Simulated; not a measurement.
# Element substitutions in CuI

The parent structure is CuI in the zinc blende structure (space group F-43m, No. 216; a = 6.078 Å).

Each row replaces one element on all its sites; cell and atoms are relaxed.

Levels (PAW, earlier PAW set): PBE (420 eV, no SOC); r2SCAN (500 eV, no spin-orbit coupling).

The base cell above is that of PBE; each level relaxes its own structures.

| case | lattice parameter a, PBE | lattice parameter a, r2SCAN |
|---|---|---|
| I → Te | 589.6 pm | 584.1 pm |
| Cu → Cd | 732.9 pm | 723.8 pm |
| Cu → Sb | 741.6 pm | ? |
| Cu → Mn | 625.3 pm | ? |

What belongs in the blanks?


- Cu → Sb, lattice parameter a, r2SCAN: 737.0 pm
- Cu → Mn, lattice parameter a, r2SCAN: 625.5 pm

The two levels differ by at most about 9.0 pm. They put the cases in the same order.

Other magnetic orders, which the real material may have, were not ruled out. Whether these cells are dynamically stable was not tested. As relaxed here, CuTe, CdI, SbI and MnI are hypothetical phases, not in the database extracts checked. Spin-polarised in the final run: PBE MnI and r2SCAN MnI; the other runs are not. An odd electron count without spin: CuTe and CdI.
